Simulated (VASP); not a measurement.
**ZnF2: transverse stress against strain**

ZnF2 (rutile, P4_2/mnm, 12.246 Å³/atom and stress up to 0.23 GPa in the relaxed cell, c along z) under a strain ε along c (axis z), the other axes held. PBE in VASP (plane waves, PAW), 600 eV, 8×8×10 Γ-centred mesh, Gaussian smearing 0.05 eV; ions are relaxed, or left where forces stay under 0.02 eV/Å, within the symmetry of each cell. Against the start cell, which lies near the measured one, the relaxed cell differs by 6.3 % in volume and 1.8 % in c; the values below rest on it. Stress is positive for a compressed cell.

Here s stands for strain and y for stress xx.

```csv
strain (%),stress xx (GPa)
-1.50,1.13
-1.00,0.72
0.00,-0.12
0.50,-0.53
1.00,-0.93
1.50,-1.32
3.00,?
```

Taking a straight line for y over the 6 complete rows: Means: s 0.083333, y -0.175. About the means, the sum of products is -5.5025 and the sum of squares of s is 6.7083; the slope is their ratio. Least squares gives y = -0.107 - 0.8202·s. Residuals (row less fit): 0.007, 0.007, -0.013, -0.013, -0.003, 0.017; standard error 0.014 (degrees of freedom: 4). The slope gives the elastic constant C13 = 82.0 ± 0.5 GPa (± standard error of the fit, which holds the terms cut off).

**Question.** Predict the withheld y at s = 3.00 from the fit, and compare with the calculation.

**Answer.** y = -0.107 - 0.8202 × 3.0 = -2.568 GPa. The calculation gives -2.43 GPa, 0.138 GPa above the prediction (3.9 % of the range of y with the withheld row included). The row lies outside the fitted rows, so this is an extrapolation. From the scatter of the fitted rows alone, a prediction at this place has a standard error of 0.021 GPa, so the miss is 6.6 times that.

A polynomial of degree 2 through the 11 other runs of the series gives -2.43 there, so most of the miss is curvature that the fit leaves out. Rows are the converged runs of the series near zero and its far end, less any whose ions stayed unrelaxed beside relaxed ones; series whose fitted rows scatter by over a few per cent of the range, as at a crossing or softening among them, aren't shown in this form. Most that stay on the fit to the last digits aren't either.
